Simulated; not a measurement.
Unnamed-code run on graphite (C, AB-stacked; P3m1 with one atom moved, 4 atoms in the cell): self-consistent single point.

Method of the run: PBEsol, default PAW files made with PBE (plane waves; the unnamed code).

The change in words: lattice scaled by 0.98; kpoints.mp_grid.grid: 15 15 5 → 24 24 8; scf.occupations.width: 0.1 eV → 0.05 eV. Reference geometry:
```yaml
crystal:
  lattice:
    - [1.23369, -2.13681, 0.00000]
    - [1.23369, 2.13681, 0.00000]
    - [0.00000, 0.00000, 6.73013]
  atoms:
    - { symbol: C, position: [0.00000, 0.00000, 0.25743] }
    - { symbol: C, position: [0.00000, 0.00000, 0.75000] }
    - { symbol: C, position: [0.33333, 0.66667, 0.25000] }
    - { symbol: C, position: [0.66667, 0.33333, 0.75000] }
```

Reference input (self-consistent single point, DFT, PBEsol, plane waves, default PAW files made with PBE): basis.ecutwfc = 420 eV; kpoints.mp_grid.grid = 15 15 5; hamiltonian.xc = pbesol; hamiltonian.pseudopotentials = {kind: paw} (the program's default PAW files); scf.occupations.method = gaussian; scf.occupations.width = 0.1 eV. This run's input differs from it in these lines:

Unnamed-code input:
```diff
@@ -2,10 +2,10 @@
   lattice:
-    - [1.23369000, -2.13681400, 0.00000000]
-    - [1.23369000, 2.13681400, 0.00000000]
-    - [0.00000000, 0.00000000, 6.73013000]
+    - [1.20901600, -2.09407800, 0.00000000]
+    - [1.20901600, 2.09407800, 0.00000000]
+    - [0.00000000, 0.00000000, 6.59552700]
   atoms:
-    - { symbol: C, position_ang: [0.00000000, 0.00000000, 1.73253064] }
-    - { symbol: C, position_ang: [0.00000000, 0.00000000, 5.04759750] }
-    - { symbol: C, position_ang: [1.23369000, 0.71227276, 1.68253250] }
-    - { symbol: C, position_ang: [1.23369000, -0.71227276, 5.04759750] }
+    - { symbol: C, position_ang: [0.00000000, 0.00000000, 1.69787992] }
+    - { symbol: C, position_ang: [0.00000000, 0.00000000, 4.94664525] }
+    - { symbol: C, position_ang: [1.20901600, 0.69802740, 1.64888175] }
+    - { symbol: C, position_ang: [1.20901600, -0.69802740, 4.94664525] }
 basis:
@@ -14,3 +14,3 @@
   mp_grid:
-    grid: [15, 15, 5]
+    grid: [24, 24, 8]
 hamiltonian:
@@ -22,3 +22,3 @@
     method: gaussian
-    width: 0.1
+    width: 0.05
 output:
```

Log, with long lists cut:

```
SCF iter   1: F=—  HF=-986.649389 eV  |F-HF|=—  |Δ(HF+E_count)|=         —  Δρ=3.80e-3  dr2=3.77e-3  ethr=1.77e-3  ⟨swp⟩=6.0  Hψ=30005  notcnv=0
all-band conjugate gradients solve this SCF's bands
preconditioner: auto → none
SCF iter   2: F=—  HF=-986.649440 eV  |F-HF|=—  |Δ(HF+E_count)|=   5.15e-5  Δρ=2.17e-3  dr2=1.50e-3  ethr=2.35e-5  ⟨swp⟩=1.7  Hψ=10693  notcnv=0
SCF iter   3: F=—  HF=-986.649378 eV  |F-HF|=—  |Δ(HF+E_count)|=   6.19e-5  Δρ=2.32e-4  dr2=1.68e-5  ethr=9.37e-6  ⟨swp⟩=2.1  Hψ=9363  notcnv=0
SCF iter   4: F=—  HF=-986.649392 eV  |F-HF|=—  |Δ(HF+E_count)|=   1.40e-5  Δρ=1.38e-4  dr2=3.00e-5  ethr=1.05e-7  ⟨swp⟩=2.5  Hψ=10047  notcnv=0
SCF iter   5: F=—  HF=-986.649384 eV  |F-HF|=—  |Δ(HF+E_count)|=   8.09e-6  Δρ=2.94e-5  dr2=5.59e-7  ethr=1.05e-7  ⟨swp⟩=2.2  Hψ=7563  notcnv=0
SCF iter   6: F=-986.649384 eV  HF=-986.649384 eV  |F-HF|=8.64e-10  |Δ(HF+E_count)|=   1.15e-7  Δρ=6.98e-6  dr2=6.36e-9  ethr=6.25e-10  ⟨swp⟩=6.1  Hψ=27295  notcnv=0
SCF 1 converged in 6 iterations: F = -986.649384 eV  dr2 = 6.36e-9
Free energy (F): -986.649384 eV
Internal energy: -986.649201 eV  (E = F + TS)
E sigma→0 (E₀):  -986.649292 eV
Entropy (-TS):   -0.000183 eV (-0.046 meV/atom)
Fermi energy:    7.518712 eV
--- Forces (eV/Å), atoms counted from 1 ---
  atom   1  C     -0.00000000    -0.00000000    -0.81160575
  atom   2  C     -0.00000000     0.00000000    -0.00024948
  atom   3  C      0.00000000     0.00000000     0.79863354
  atom   4  C      0.00000000    -0.00000000     0.01315633
--- Stress (GPa, compression-positive) ---
       22.858018       0.000000      -0.000000
        0.000000      22.858018      -0.000000
       -0.000000       0.000000       1.682999
  P = ⅓ Tr σ = 15.7997 GPa (157.997 kbar)
  The stress holds the Pulay correction. Without it, at fixed plane waves, as pw.x and ABINIT print it: P = 15.2378 GPa
```

The run converged in 6 iterations. Against the reference run the free energy rises by 19.7 meV/atom, the pressure goes from -2.58 to 15.80 GPa and the largest force goes from 0.839 to 0.812 eV/Å.

The starting cell has typed, rounded lattice constants, without a prior relaxation at this level. Its lattice was rescaled by up to half a per cent. One atom was moved a little off its site on purpose. For this run, on top of that: lattice scaled by 0.98. With a pressure of about 16 GPa the cell is away from its equilibrium volume at this level. The unnamed code's pressure includes its estimate of the finite-basis (Pulay) stress. Without the estimate this run gives 15.24 GPa. No dispersion correction was used, so the attraction between the layers, and with it the stress along c, is poorly described.
